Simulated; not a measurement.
# Cs3Bi: response to strain

The parent structure is Cs₃Bi (space group Fm-3m, No. 225; a = 9.5110 Å; a model cell, its experimental status unchecked).

Strains are applied to the cell and any free atomic positions relax.

Computed with PBE, no SOC.

```json
[
 {"isotropic strain (%)": "-4.56", "band gap (eV)": "0.60"},
 {"isotropic strain (%)": "-2.88", "band gap (eV)": "0.44"},
 {"isotropic strain (%)": "-1.85", "band gap (eV)": "?"},
 {"isotropic strain (%)": "0", "band gap (eV)": "0.21"}
]
```

Question: Fit E_g = E₀ + Dε (ε in %) to the rows shown and predict the withheld row.

Answer: Least squares on the printed values gives E₀ = 0.21 eV, D = -84.9 meV per % of strain (largest residual 0.01 eV); this predicts 0.36 eV, and the run gives 0.35 eV, in agreement.

With Bi present, leaving out spin-orbit coupling can change the band edges. No phonon test of stability was made.
